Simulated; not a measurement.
Consider a 48-atom cell of (Hf,Y)(O,F)O started in the polar orthorhombic (Pca2_1) structure, site fractions Hf 0.875, Y 0.125, O 0.875, F 0.125, short-range order 0.00 among the nearest mixed sites of the first mixed sublattice (0 is random, a negative value favours unlike neighbours), space group P1 at the end. Its start:

```yaml
crystal:
  lattice:
    - [5.29437, 5.07935, 5.12597]
    - [-5.32530, 5.12861, -5.14286]
    - [-5.32261, 5.11162, 5.12319]
  atoms:
    - { symbol: Hf, position: [0.15184, 0.51113, 0.60486] }
    - { symbol: Hf, position: [0.14544, 0.01261, 0.10491] }
    - { symbol: Hf, position: [0.64749, 0.51040, 0.09924] }
    - { symbol: Y, position: [0.64243, 0.02223, 0.60613] }
    - { symbol: Hf, position: [0.85685, 0.49802, 0.37099] }
    - { symbol: Hf, position: [0.85014, 0.99760, 0.88796] }
    - { symbol: Hf, position: [0.35064, 0.49671, 0.88585] }
    - { symbol: Hf, position: [0.34760, 0.00112, 0.38558] }
    - { symbol: Hf, position: [0.36725, 0.26410, 0.63791] }
    - { symbol: Hf, position: [0.35925, 0.75782, 0.14021] }
    - { symbol: Y, position: [0.86844, 0.26053, 0.12753] }
    - { symbol: Hf, position: [0.88252, 0.77822, 0.64564] }
    - { symbol: Hf, position: [0.62710, 0.73412, 0.34046] }
    - { symbol: Hf, position: [0.62008, 0.23262, 0.86579] }
    - { symbol: Hf, position: [0.13960, 0.74422, 0.85351] }
    - { symbol: Hf, position: [0.13171, 0.25016, 0.35306] }
    - { symbol: O, position: [0.21604, 0.34199, 0.51184] }
    - { symbol: O, position: [0.21429, 0.84004, 0.01283] }
    - { symbol: O, position: [0.71134, 0.35834, 0.99033] }
    - { symbol: F, position: [0.71764, 0.83567, 0.50163] }
    - { symbol: F, position: [0.78554, 0.53970, 0.62249] }
    - { symbol: O, position: [0.77873, 0.00038, 0.12808] }
    - { symbol: O, position: [0.28554, 0.52399, 0.12694] }
    - { symbol: O, position: [0.28950, 0.02402, 0.63084] }
    - { symbol: O, position: [0.10238, 0.09457, 0.87493] }
    - { symbol: O, position: [0.09372, 0.59286, 0.38199] }
    - { symbol: O, position: [0.58907, 0.08636, 0.36838] }
    - { symbol: O, position: [0.60843, 0.60396, 0.86078] }
    - { symbol: O, position: [0.89675, 0.77083, 0.26557] }
    - { symbol: O, position: [0.89673, 0.27345, 0.76420] }
    - { symbol: O, position: [0.38976, 0.75958, 0.77446] }
    - { symbol: O, position: [0.39620, 0.27311, 0.26154] }
    - { symbol: O, position: [0.59697, 0.48067, 0.37251] }
    - { symbol: O, position: [0.59416, 0.98462, 0.89628] }
    - { symbol: O, position: [0.10977, 0.49273, 0.86145] }
    - { symbol: O, position: [0.08999, 0.98623, 0.38249] }
    - { symbol: O, position: [0.40334, 0.27067, 0.86151] }
    - { symbol: O, position: [0.39745, 0.76306, 0.36140] }
    - { symbol: O, position: [0.91233, 0.28654, 0.36154] }
    - { symbol: O, position: [0.90637, 0.77716, 0.86537] }
    - { symbol: O, position: [0.62668, 0.26289, 0.61262] }
    - { symbol: O, position: [0.61057, 0.72671, 0.10959] }
    - { symbol: O, position: [0.12946, 0.23884, 0.10956] }
    - { symbol: O, position: [0.11232, 0.73952, 0.61293] }
    - { symbol: O, position: [0.39485, 0.52491, 0.62394] }
    - { symbol: O, position: [0.37785, 0.02087, 0.13455] }
    - { symbol: O, position: [0.88728, 0.53135, 0.12222] }
    - { symbol: O, position: [0.89060, 0.01873, 0.62958] }
```

The mixing enthalpy is taken against the end members in the polar orthorhombic (Pca2_1) type (which need not be the stable form of every end member), relaxed in the same cell and mesh.

Calculation: PBE (plane waves to 420 eV, PAW). Scalar-relativistic, without spin–orbit coupling; PBE gaps are too small against experiment. Its k-point mesh 3×3×3, Fermi–Dirac width 0.01 eV.

```tsv
end member	weight	volume per atom (Å³)
HfO2	0.875	11.41
YFO	0.125	14.07
```

**Question.** Predict the alloy's volume, bond lengths, mixing enthalpy and gap.

**Answer.** 
```
Item                                                                                                   Result
----------------------------------------------------------  -------------------------------------------------
volume per atom                                                                                      11.71 Å³
Hf–O bonds (within 1.22 times the sum of covalent radii)         2.166 Å on average, from 1.961 to 2.393 (93)
O–Y bonds (within 1.22 times the sum of covalent radii)          2.340 Å on average, from 2.161 to 3.035 (14)
F–Hf bonds (within 1.22 times the sum of covalent radii)          2.280 Å on average, from 2.146 to 2.396 (5)
F–Y bonds (within 1.22 times the sum of covalent radii)           2.418 Å on average, from 2.418 to 2.418 (1)
mixing enthalpy per site of the first mixed sublattice                                                 82 meV
departure of the mean lattice parameter from Vegard's line  under 0.15 %, inside the noise of the relaxations
PBE gap over the mesh and listed points off it                                                        4.35 eV
```
